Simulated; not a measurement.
# Habitual settings against a tight run: CdIn2Te4 (I-4, 7 atoms in the cell)

Self-consistent single point.

```
Cd(InTe2)2
1.0
   -3.23514     3.23514     6.41061
    3.23514    -3.23514     6.41061
    3.23514     3.23514    -6.41061
Cd In Te
1 2 4
Direct
  0.00000   0.00000   0.00000
  0.50000   0.50000   0.00000
  0.25000   0.75000   0.50000
  0.40912   0.90394   0.04082
  0.09606   0.13688   0.50518
  0.86312   0.36830   0.95918
  0.63170   0.59088   0.49482
```

Level of theory: PBEsol, default PAW files made with PBE (plane waves).

Base settings: basis.ecutwfc = 420 eV; kpoints.mp_grid.grid = 5 5 5; hamiltonian.xc = pbesol; hamiltonian.pseudopotentials = {kind: paw} (the program's default PAW files); scf.occupations.method = fixed.

Tight run (finer mesh or higher cutoff; not a proven limit): basis.ecutwfc: 420 eV → 590 eV; kpoints.mp_grid.grid: 5 5 5 → 7 7 7; scf.convergence.dr2_threshold: default (1e-07 eV) → 1e-09 eV. It gave top of the valence band (on the code's own zero) 5.72 eV; gap on the k-point mesh 0.72 eV; pressure -2.67 GPa; largest force (vector length) 0.195 eV/Å.

Quick runs, as changes from the base:
- A: the base itself
- B: basis.ecutwfc: 420 eV → 335 eV; kpoints.mp_grid.grid: 5 5 5 → 6 6 6
- C: basis.ecutwfc: 420 eV → 250 eV; kpoints.mp_grid.grid: 5 5 5 → 1 1 1; hamiltonian.xc: pbesol → lda; scf.occupations.method: fixed → methfessel_paxton; kpoints.mp_grid.shift: default → 0.5 0.5 0.5; scf.occupations.width: default → 0.2 eV [LDA (PW92)]
- D: basis.ecutwfc: 420 eV → 210 eV; kpoints.mp_grid.grid: 5 5 5 → 4 4 4
- E: basis.ecutwfc: 420 eV → 295 eV; kpoints.mp_grid.grid: 5 5 5 → 4 4 4; kpoints.mp_grid.shift: default → 0.5 0.5 0.5; scf.convergence.dr2_threshold: default (1e-07 eV) → 0.001 eV
- F: kpoints.mp_grid.grid: 5 5 5 → 2 2 2; hamiltonian.xc: pbesol → b3lyp [B3LYP]

Dashes: energy of C, F, another energy zero; gap of C, left out as unsure on this mesh or at this smearing; time of C, D, E, under 30 s; count of F, another kind of functional, whose work the count does not hold.

Gaps are read on each run's own mesh, which may miss the band edges.

† marks runs with another functional, U, potentials or spin treatment: their distance from the tight run is not a convergence error alone.

The count of work is k-points × plane waves × bands × iterations; it is no time. Core times come from one kind of shared machine and are given to one figure; runs under 30 s give none.

Pressures in the table are the program's without its Pulay estimate, at a fixed set of plane waves; the tight run's value above holds the estimate.

The starting cell comes from a database of computed structures (which also holds hypothetical and non-ambient phases and stackings), without a prior relaxation at this level. Its lattice was rescaled by a random factor within 2.5 % of one. Spin-orbit coupling is off.

```
run  energy less tight (meV/atom)  pressure less tight (GPa)  largest miss in a force vector (eV/Å)  gap on the mesh less tight (eV)  count of work / tight  core time / tight (rough)
---  ----------------------------  -------------------------  -------------------------------------  -------------------------------  ---------------------  -------------------------
A                             1.3                      -0.02                                  0.000                            0.000                   0.19                        0.2
B                             8.0                      -0.45                                  0.002                            0.000                   0.23                        0.3
C†                              –                     -31.20                                  0.381                                –                 0.0047                          –
D                          5625.8                    -135.89                                  0.202                           -0.082                  0.051                          –
E                            94.6                      -4.41                                  0.010                            0.433                  0.054                          –
F†                              –                       2.60                                  0.093                            1.086                      –                          1
```

Among the runs at the tight run's level, the energy misses run from 1.3 to 5625.8 meV/atom.

Left out of this page: 1 run of the series outside the window shown, repeating another row's setting, or not comparable.

Keys are those of the program.
